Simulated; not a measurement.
A geometry from early in the relaxation of H on the 1x1 (100) surface of LaB6 (cut with top plane La), one in a 1x1 cell, started at the site 'top B'.

```yaml
crystal:
  lattice:
    - [4.15509, 0.00000, 0.00000]
    - [0.00000, 4.15509, 0.00000]
    - [0.00000, 0.00000, 27.50000]
  atoms:
    - { symbol: La, position: [0.00000, 0.00000, 0.35977] }
    - { symbol: B, position: [0.50000, 0.50000, 0.37620] }
    - { symbol: B, position: [0.20054, 0.50000, 0.42390] }
    - { symbol: B, position: [0.50000, 0.20054, 0.42390] }
    - { symbol: B, position: [0.50000, 0.79946, 0.42390] }
    - { symbol: B, position: [0.79946, 0.50000, 0.42390] }
    - { symbol: B, position: [0.50000, 0.50000, 0.46983] }
    - { symbol: La, position: [0.00000, 0.00000, 0.49951] }
    - { symbol: B, position: [0.50000, 0.50000, 0.53008] }
    - { symbol: B, position: [0.19802, 0.50000, 0.57539] }
    - { symbol: B, position: [0.50000, 0.19802, 0.57539] }
    - { symbol: B, position: [0.50000, 0.80198, 0.57539] }
    - { symbol: B, position: [0.80198, 0.50000, 0.57539] }
    - { symbol: B, position: [0.50000, 0.50000, 0.62121] }
    - { symbol: La, position: [0.00000, 0.00000, 0.63696] }
    - { symbol: H, position: [0.50000, 0.50000, 0.66547] }
```

Slab: 16 atoms, 7.7 Å thick at the start under the adsorbate (thin: gaps and levels are the slab's own); k 8x8x1, smearing 0.1 eV, dipole-corrected; one frame; held to the start's symmetry, so lower structures may exist; no spin, no spin-orbit, no U, no dispersion correction.

Q: Which of the free atoms feel forces over three tenths of the largest in PBE, and what are they? Held atoms (counted from 1): 1, 2, 3, 4, 5, 6, 7.

A: 

```
atom  Fx (eV/Å)    Fy     Fz
----  ---------  ----  -----
B14        0.00  0.00  -0.48
H16        0.00  0.00   0.33
```
